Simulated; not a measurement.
# ZnTe: response to strain

Take ZnTe in the zinc blende structure (space group F-43m, No. 216; a = 6.179 Å) as the base. Axes: x, y, z lie along the cube axes.

Strains are applied to the cell and any free atomic positions relax; under biaxial strain the out-of-plane vector relaxes too; under stress the whole cell relaxes.

Levels (PAW): PBE (420 eV, no spin-orbit coupling); r2SCAN (500 eV, no spin-orbit coupling).

The base cell above is that of PBE; each level relaxes its own structures.

```tsv
case	band gap, PBE	band gap, r2SCAN
biaxial strain −1.00 %, plane normal [111], relaxed out of plane	1.11 eV	1.82 eV
isotropic strain −0.73 %	1.18 eV	1.90 eV
uniaxial stress, 3 GPa compression along x	0.88 eV	1.61 eV
tensor shear ε_xz = +1.32 %	0.99 eV	1.69 eV
tensor shear ε_xy = −1.56 %	0.98 eV	1.67 eV
```

PBE lies below r2SCAN in every row, by about 0.7 eV. They put the cases in the same order.

With Te present, leaving out spin-orbit coupling can change the band edges. Beyond what the load breaks, stability against distortions was not tested.
